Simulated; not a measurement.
```
CELL_PARAMETERS angstrom
     11.14911    -0.00017    -0.02276
      0.00000     5.24302    -0.03077
      1.79773     1.13284    29.85833
ATOMIC_POSITIONS crystal
  Ga 0.65597 0.50527 0.04704
  Ga 0.19607 0.53876 0.04285
  Ga 0.52803 0.98064 0.03696
  Ga 0.02693 0.01336 0.04036
  N  0.68737 0.85224 0.03816
  N  0.18286 0.88866 0.04248
  N  0.50475 0.35064 0.03496
  N  0.04358 0.37889 0.03552
  Ga 0.93628 0.48881 0.08579
  Ga 0.42775 0.48034 0.09144
  Ga 0.76356 0.97529 0.08941
  Ga 0.26273 0.99377 0.09191
  N  0.92835 0.86262 0.08984
  N  0.42951 0.85592 0.09006
  N  0.76556 0.35342 0.08809
  N  0.26608 0.36607 0.09327
  Ga 0.17098 0.48070 0.14590
  Ga 0.67523 0.47229 0.14501
  Ga 0.00641 0.97727 0.14422
  Ga 0.50672 0.97061 0.14408
  N  0.17223 0.85563 0.14688
  N  0.67367 0.84813 0.14490
  N  0.00452 0.35522 0.14256
  N  0.50914 0.34833 0.14415
  Ga 0.41532 0.46469 0.19797
  Ga 0.91626 0.46603 0.19736
  Ga 0.24802 0.96634 0.19984
  Ga 0.74883 0.96283 0.19860
  N  0.41534 0.84145 0.19846
  N  0.91534 0.84263 0.19833
  N  0.24848 0.34322 0.19896
  N  0.74989 0.33965 0.19796
  Ga 0.65713 0.45468 0.25153
  Ga 0.15717 0.45668 0.25281
  Ga 0.49037 0.95440 0.25256
  Ga 0.99059 0.95645 0.25246
  N  0.65725 0.83087 0.25279
  N  0.15698 0.83292 0.25385
  N  0.49085 0.33126 0.25143
  N  0.99081 0.33354 0.25142
  Ga 0.90046 0.44735 0.30567
  Ga 0.39860 0.44501 0.30513
  Ga 0.73253 0.94360 0.30688
  Ga 0.23189 0.94534 0.30792
  N  0.89941 0.82408 0.30671
  N  0.39898 0.82134 0.30681
  N  0.73404 0.32069 0.30467
  N  0.23218 0.32236 0.30643
  Ga 0.13992 0.43718 0.36006
  Ga 0.64160 0.43286 0.35712
  Ga 0.97550 0.94130 0.36073
  Ga 0.47224 0.93352 0.36135
  N  0.14213 0.81323 0.36221
  N  0.64006 0.80933 0.36152
  N  0.97395 0.31782 0.35937
  N  0.47498 0.31061 0.35789
  Ga 0.37973 0.42258 0.41162
  Ga 0.88690 0.44014 0.41492
  Ga 0.21257 0.91905 0.41925
  Ga 0.71917 0.92071 0.41599
  N  0.38264 0.79809 0.41724
  N  0.88304 0.81434 0.41487
  N  0.21705 0.29574 0.41337
  N  0.72126 0.29689 0.41137
  Ga 0.60432 0.43590 0.45165
  Ga 0.12375 0.42263 0.46379
  Ga 0.47422 0.93104 0.46776
  Ga 0.95912 0.96360 0.46653
  N  0.63715 0.76412 0.47254
  N  0.11059 0.78596 0.47061
  N  0.45578 0.28868 0.46232
  N  0.96159 0.32020 0.46662
  Hf 0.33015 0.56041 0.55058
  Hf 0.66589 0.54771 0.54554
  Hf 0.02093 0.63431 0.54540
  Hf 0.16163 0.09511 0.59878
  Hf 0.48866 0.05282 0.58808
  Hf 0.85235 0.13245 0.59057
  O  0.17507 0.36411 0.52854
  O  0.50011 0.38581 0.54693
  O  0.84362 0.47131 0.55334
  O  0.18067 0.81461 0.55709
  O  0.43788 0.87289 0.53032
  O  0.90414 0.93734 0.53248
  O  0.32388 0.26331 0.59720
  O  0.67287 0.19010 0.57828
  O  0.01883 0.34636 0.60087
  O  0.35397 0.76090 0.60720
  O  0.62129 0.73303 0.59804
  O  0.99392 0.84909 0.60803
  Hf 0.32793 0.70509 0.67435
  Hf 0.65035 0.66036 0.66757
  Hf 0.97756 0.60270 0.66423
  Hf 0.16322 0.21907 0.72009
  Hf 0.48755 0.19066 0.71714
  Hf 0.80665 0.13233 0.70952
  O  0.16113 0.52060 0.67175
  O  0.48351 0.48596 0.66925
  O  0.81436 0.43088 0.65329
  O  0.18505 0.00473 0.66450
  O  0.49036 0.98222 0.66014
  O  0.78600 0.94162 0.65180
  O  0.32250 0.42018 0.73047
  O  0.65526 0.36327 0.71617
  O  0.97778 0.28335 0.70943
  O  0.32627 0.93054 0.73115
  O  0.63697 0.87211 0.72473
  O  0.92811 0.79503 0.71867
  Hf 0.27469 0.69654 0.78899
  Hf 0.62888 0.79162 0.79529
  Hf 0.95213 0.72510 0.78797
  Hf 0.10882 0.20318 0.83433
  Hf 0.46261 0.30622 0.84217
  Hf 0.78524 0.26454 0.83624
  O  0.11678 0.49329 0.77643
  O  0.45825 0.63760 0.79865
  O  0.78136 0.56226 0.78924
  O  0.11333 0.98254 0.77654
  O  0.50961 0.12694 0.78620
  O  0.79729 0.04872 0.78050
  O  0.27887 0.37631 0.83364
  O  0.62235 0.49849 0.85273
  O  0.95373 0.42792 0.83560
  O  0.24313 0.89015 0.84638
  O  0.64220 0.99200 0.85309
  O  0.95043 0.93246 0.84480
  Hf 0.27494 0.81635 0.91392
  Hf 0.58224 0.77182 0.91214
  Hf 0.94444 0.87399 0.91765
  Hf 0.09485 0.35559 0.96109
  Hf 0.42003 0.29045 0.96135
  Hf 0.78398 0.38089 0.95603
  O  0.11009 0.65875 0.91537
  O  0.41921 0.56073 0.90539
  O  0.76553 0.71565 0.91941
  O  0.07894 0.15861 0.90246
  O  0.43885 0.06215 0.89812
  O  0.81706 0.18943 0.90393
  O  0.26833 0.53623 0.97765
  O  0.60123 0.42389 0.94978
  O  0.93310 0.57200 0.96392
  O  0.25505 0.09684 0.95550
  O  0.50290 0.92959 0.97352
  O  0.94496 0.07716 0.97646
```

The first 72 atoms are the substrate (GaN-wz), the rest the film (HfO2-t).

Level of theory: PBE (plane waves to 420 eV, PAW). No spin–orbit coupling; PBE gaps are too small against experiment. Its k-point mesh 2×5×1, Fermi–Dirac width 0.05 eV.

### Question
Describe the bonding at the interfaces.

### Answer
A periodic stack without vacuum, tetragonal HfO2 (1 0 0) on wurtzite GaN (1 1 0) (film strained to the substrate, started from cuts of the bulks and a machine-learned relaxation; the relaxed film is strongly distorted from the tetragonal structure): substrate slab Ga36N36, film Hf24O48, surface cells [[0, 2], [-1, 0]] and [[3, 0], [0, 1]], film strained by -0.4 and +3.1 %, outermost planes GaN/GaN and HfO/HfO as cut, which need not be the usual terminations; both slabs are stoichiometric.
- interface area: 58.5 Å²
- period: 29.87 Å
- heights between the nearest atoms of the two slabs at the two interfaces: 1.67 and 1.71 Å
- Ga–Hf contacts across the interfaces within 1.22 times the sum of covalent radii: 8, mean 3.05 Å
- Ga–O contacts across the interfaces within 1.22 times the sum of covalent radii: 6, mean 2.04 Å
- Hf–N contacts across the interfaces within 1.22 times the sum of covalent radii: 4, mean 2.43 Å
- spin-polarised check at this geometry: falls back to no moment
